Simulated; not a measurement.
Starting geometry of a relaxation of a model of amorphous Si30N45Ta3, as a machine-learned potential (CHGNet) left it. It is a model cell: composition and starting density were chosen by hand, and all elements were melted together.

```
TaN15Si10
1.0
    9.60528     0.00000     0.00000
    0.00000     9.60528     0.00000
    0.00000     0.00000     9.60528
Si N Ta
30 45 3
Direct
  0.86044   0.84293   0.19045
  0.14083   0.90416   0.06831
  0.39026   0.04769   0.25020
  0.69462   0.62146   0.68196
  0.33090   0.30298   0.88275
  0.60944   0.30311   0.69363
  0.23382   0.86749   0.50347
  0.25008   0.57318   0.36090
  0.61463   0.33976   0.99730
  0.47694   0.69806   0.49977
  0.89556   0.81869   0.51001
  0.62491   0.86136   0.36890
  0.95106   0.54064   0.22503
  0.42275   0.04757   0.96174
  0.88283   0.45772   0.78288
  0.87846   0.22695   0.00556
  0.35744   0.66525   0.05746
  0.36401   0.27130   0.45965
  0.11877   0.08538   0.85611
  0.13152   0.30584   0.64015
  0.89239   0.25632   0.30363
  0.12460   0.60378   0.95950
  0.91621   0.79457   0.82129
  0.12783   0.31671   0.09946
  0.63114   0.61244   0.18534
  0.63161   0.81615   0.94792
  0.40577   0.39355   0.21641
  0.39199   0.51687   0.76341
  0.93561   0.51217   0.48474
  0.66897   0.06221   0.13094
  0.33300   0.56279   0.20019
  0.04643   0.16339   0.71662
  0.30776   0.99666   0.09280
  0.51508   0.92824   0.86545
  0.74715   0.91367   0.05793
  0.83506   0.65138   0.55397
  0.19618   0.21873   0.50027
  0.30150   0.70628   0.47004
  0.98691   0.62218   0.83972
  0.82100   0.65971   0.17064
  0.80120   0.87526   0.36388
  0.72460   0.44554   0.68819
  0.30102   0.32998   0.05852
  0.53392   0.70905   0.05687
  0.06618   0.57683   0.36697
  0.05753   0.88530   0.48255
  0.04909   0.20350   0.97965
  0.56226   0.98795   0.25786
  0.36034   0.44010   0.41054
  0.26363   0.38756   0.73627
  0.85678   0.42723   0.34016
  0.70270   0.15665   0.72229
  0.04949   0.48088   0.08157
  0.56224   0.16133   0.02232
  0.79663   0.36748   0.93535
  0.05266   0.92036   0.89977
  0.50272   0.37456   0.84811
  0.30050   0.93738   0.65003
  0.40901   0.22092   0.29157
  0.30383   0.59373   0.89830
  0.73510   0.72589   0.82945
  0.58007   0.43744   0.14539
  0.28157   0.97738   0.36850
  0.30378   0.12814   0.85040
  0.50814   0.60805   0.65420
  0.89673   0.14749   0.44409
  0.57834   0.68521   0.34578
  0.01809   0.93317   0.19389
  0.55370   0.86572   0.53295
  0.48270   0.22412   0.58972
  0.19018   0.73814   0.06153
  0.87984   0.89553   0.67618
  0.99053   0.41911   0.63030
  0.79928   0.18602   0.16226
  0.06529   0.24342   0.24849
  0.47777   0.00838   0.66533
  0.09512   0.06967   0.36913
  0.87107   0.09517   0.63740
```

All values below come from PBE, scalar-relativistic without spin-orbit coupling (plane waves to 420 eV, PAW). Sampling: the zone centre alone; Fermi-Dirac width 0.02 eV; no spin polarisation. The cell may change its shape at fixed volume.

Neighbours within Si-Si 2.60 Å, Si-N 2.14 Å, Si-Ta 2.78 Å, N-N 1.70 Å, N-Ta 2.65 Å, Ta-Ta 3.12 Å count as bonded. Two cations that share two anions don't count as bonded, nor two that share one unless they lie closer than Si-Si 2.38 Å, Si-Ta 2.71 Å, Ta-Ta 3.04 Å.

What does the relaxation do?

The energy falls by 40 meV/atom in 16 steps, and the largest force component goes from 0.85 to 0.021 eV/Å. The run converged. Stress components of up to 1.5 GPa stay. Mean coordination at one set of cut-offs (metal atoms count anions alone where O, N, F or Cl are present): Si 4.00 to 4.03, N 3.00 to 3.02, Ta 5.00 to 5.00. A later run seeded with moments lost them.

Which 6 atoms move most, and how (Å, apart from the cell's own change and a common shift)?


| atom | dx | dy | dz |
|---|---|---|---|
| Si16 | 0.24 | 0.61 | 0.20 |
| N53 | -0.20 | -0.26 | 0.01 |
| N74 | 0.07 | 0.21 | -0.03 |
| Si24 | 0.14 | -0.10 | 0.12 |
| N71 | -0.12 | -0.12 | 0.05 |
| N51 | -0.12 | -0.07 | 0.09 |
